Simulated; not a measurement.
The parent structure is TaGe2 in the fluorite structure (space group Fm-3m, No. 225; a = 6.276 Å; a hypothetical phase, not in the database extracts checked; relaxed with 0.1 eV smearing). Axes: x, y, z lie along the cube axes.

All numbers come from plane-wave PAW DFT at the PBE level (unnamed code 420 eV), without spin-orbit coupling.

A first run, uniaxial strain ε_xx = −1.38 %, gives secant values C11 ≈ 64 GPa and C12 ≈ 120 GPa from its stress. A second run applies isotropic strain −2.24 %.

Problem. What does linear elasticity predict for the bulk modulus −ΔP/(ΔV/V₀) in the second run, and what does the run give?

Solution. Linear elasticity: (C11 + 2 C12)/3 = 100 GPa. The run gives 120 GPa; any difference comes from nonlinear terms at these strains and numerical noise.

C11 lies below C12, so this cubic structure is elastically unstable against a tetragonal distortion; the symmetry of the cell holds it in place. Other distortions were not tested. The final runs are not spin-polarised. TaGe2 has a high density of states at the Fermi level and may be magnetic at this level.
